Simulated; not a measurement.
Structure of amorphous W$_{20}$Si$_{10}$N$_{20}$ (periodic cell): The frame is taken from the quench, at a set temperature of 300 K (mean kinetic temperature of the stretch 351 K), run with the CHGNet potential and a short-range wall. N atoms were pushed apart under 1.9 Å during the dynamics, to hinder bonds among them. The volume is set by the preparation, not predicted. It is a model cell: composition and starting density were chosen by hand, and all elements were melted together. Formal charges leave 100 electrons over. Levels lie close to the Fermi energy in this frame, and no moments were tried. The stretch lasted under a few ps.

```
CELL_PARAMETERS angstrom
      8.27353     0.00000     0.00000
      0.00000     8.27353     0.00000
      0.00000     0.00000     8.27353
ATOMIC_POSITIONS crystal
  W  0.13639 0.75227 0.51780
  W  0.94380 0.97212 0.67831
  W  0.39172 0.58387 0.37135
  W  0.64695 0.47577 0.21921
  W  0.34804 0.47991 0.69452
  W  0.30701 0.80227 0.78853
  W  0.37864 0.17016 0.85346
  W  0.10372 0.02717 0.32079
  W  0.89250 0.65195 0.30013
  W  0.34299 0.90673 0.11445
  W  0.62612 0.92711 0.78004
  W  0.80187 0.06574 0.09882
  W  0.98111 0.69324 0.91075
  W  0.58971 0.59889 0.90984
  W  0.86424 0.53622 0.63566
  W  0.71318 0.28459 0.80966
  W  0.77172 0.95736 0.40631
  W  0.46148 0.88899 0.44230
  W  0.25154 0.47049 0.01373
  W  0.08561 0.29367 0.73270
  Si 0.57680 0.37026 0.51100
  Si 0.30935 0.21520 0.15337
  Si 0.56906 0.67909 0.62338
  Si 0.21364 0.05266 0.59086
  Si 0.30626 0.26811 0.44480
  Si 0.10068 0.46117 0.41979
  Si 0.94200 0.36517 0.05239
  Si 0.09198 0.12260 0.02099
  Si 0.54971 0.14830 0.27958
  Si 0.89392 0.25186 0.51224
  N  0.86705 0.90517 0.90622
  N  0.25710 0.79621 0.30563
  N  0.12743 0.62606 0.72448
  N  0.89255 0.15686 0.32597
  N  0.74563 0.30375 0.07154
  N  0.42511 0.00061 0.67644
  N  0.78163 0.64269 0.05020
  N  0.49714 0.81039 0.95532
  N  0.60428 0.09642 0.94920
  N  0.44313 0.55688 0.13678
  N  0.87957 0.77030 0.53782
  N  0.14520 0.06246 0.82381
  N  0.19636 0.70780 0.01913
  N  0.92140 0.43830 0.85784
  N  0.63577 0.72744 0.34033
  N  0.74193 0.11176 0.61641
  N  0.47451 0.38661 0.88327
  N  0.92149 0.87870 0.21833
  N  0.78622 0.42266 0.42513
  N  0.04034 0.47897 0.20188
```

Calculation: PBE, scalar-relativistic without spin-orbit coupling (plane waves to 420 eV, PAW). Sampling: one k-point at (1/4, 1/4, 1/4); Fermi-Dirac width 0.1 eV; no spin polarisation. One k-point is coarse where levels lie close to the Fermi energy, as here: forces can move by some tenths of an eV/Å on a denser mesh.

Problem. What static pressure (without the ions' kinetic part) does the frame have on this sampling and cutoff?

Solution. 15.09 GPa

Problem. Predict the force on each atom.

Solution. 
| atom | Fx | Fy | Fz |
|---|---|---|---|
| W1 | 0.04 | 0.03 | -2.47 |
| W2 | 0.97 | -0.47 | 2.65 |
| W3 | 0.19 | 0.34 | 1.63 |
| W4 | 1.16 | -0.46 | -0.14 |
| W5 | -2.31 | 0.22 | -0.49 |
| W6 | -0.36 | -1.05 | 1.82 |
| W7 | 2.11 | -0.42 | 1.23 |
| W8 | 1.17 | -1.29 | -1.51 |
| W9 | -2.80 | 2.08 | -0.77 |
| W10 | -0.25 | -0.45 | -0.28 |
| W11 | 2.06 | -0.26 | -0.64 |
| W12 | -0.12 | -1.14 | -1.23 |
| W13 | -1.25 | 0.78 | 1.07 |
| W14 | -0.67 | -0.05 | 1.17 |
| W15 | 0.21 | 1.23 | 1.35 |
| W16 | -0.55 | -0.30 | 0.02 |
| W17 | -1.20 | -1.32 | -0.08 |
| W18 | -2.31 | 0.67 | 0.66 |
| W19 | 0.63 | 0.04 | 0.87 |
| W20 | -0.11 | 0.86 | -0.20 |
| Si21 | 0.35 | -0.17 | -0.58 |
| Si22 | 0.77 | -0.35 | 1.60 |
| Si23 | 0.56 | -1.45 | -1.08 |
| Si24 | 1.75 | -1.06 | 0.23 |
| Si25 | -0.19 | 0.51 | -0.28 |
| Si26 | 1.73 | -0.37 | -0.77 |
| Si27 | 1.22 | 0.04 | 0.52 |
| Si28 | -0.23 | -0.43 | -0.19 |
| Si29 | -0.35 | -0.11 | 0.77 |
| Si30 | -0.86 | -0.26 | 0.10 |
| N31 | -0.40 | 0.93 | 0.10 |
| N32 | 0.38 | 0.95 | 0.46 |
| N33 | 0.81 | -0.64 | -0.20 |
| N34 | 1.02 | -0.39 | -0.74 |
| N35 | -0.45 | 1.77 | 0.44 |
| N36 | -2.45 | 0.80 | -1.66 |
| N37 | 0.25 | -1.46 | 1.22 |
| N38 | 0.55 | 1.39 | 0.51 |
| N39 | -0.65 | 0.35 | -0.12 |
| N40 | 0.18 | -0.58 | -1.28 |
| N41 | 1.21 | -0.45 | -0.49 |
| N42 | -1.31 | -0.27 | -0.14 |
| N43 | 0.12 | 1.94 | -1.38 |
| N44 | -0.32 | 0.42 | -1.49 |
| N45 | -0.09 | -0.16 | -0.20 |
| N46 | 0.00 | -0.25 | -0.27 |
| N47 | 0.57 | 0.20 | -0.51 |
| N48 | 0.22 | 0.14 | 1.04 |
| N49 | -1.01 | 0.45 | -0.30 |
| N50 | 0.04 | -0.55 | 0.01 |
(forces in eV/Å)
